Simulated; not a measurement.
Band offset of LiBr/KF (001) on BaO by the potential line-up, from a (001) superlattice of 6 layers of LiBr and 6 of KF (both in the rock salt type), in-plane lattice that of BaO; the cell holds Li6Br6K6F6. Offsets are the edge of KF less that of LiBr.

Values marked by level come from PBE (plane waves to 420 eV, PAW); HSE06 (plane waves to 420 eV, PAW). Geometries and values that name no level are of the first. No spin–orbit coupling; PBE gaps are too small against experiment. Its k-point mesh 6×6×1, Fermi–Dirac width 0.01 eV. HSE06 ran on meshes of its own (5×5×4); its edges and gaps are taken over the mesh and over extra points off it, mostly where PBE has its edges.

| quantity (eV) | LiBr | KF |
|---|---|---|
| valence edge over the bulk's mean potential (HSE06) | -0.203 | -3.243 |
| conduction edge over the same (HSE06) | 5.849 | 4.442 |

In the superlattice the mean electrostatic potential energy in KF lies +1.691 eV against that in LiBr (PBE).

### Question
Work out the offsets and the type of alignment.

### Answer
Valence: -3.243 − (-0.203) + (+1.691) = -1.35 eV. Conduction: 4.442 − (5.849) + (+1.691) = +0.28 eV. The junction is type I (straddling).
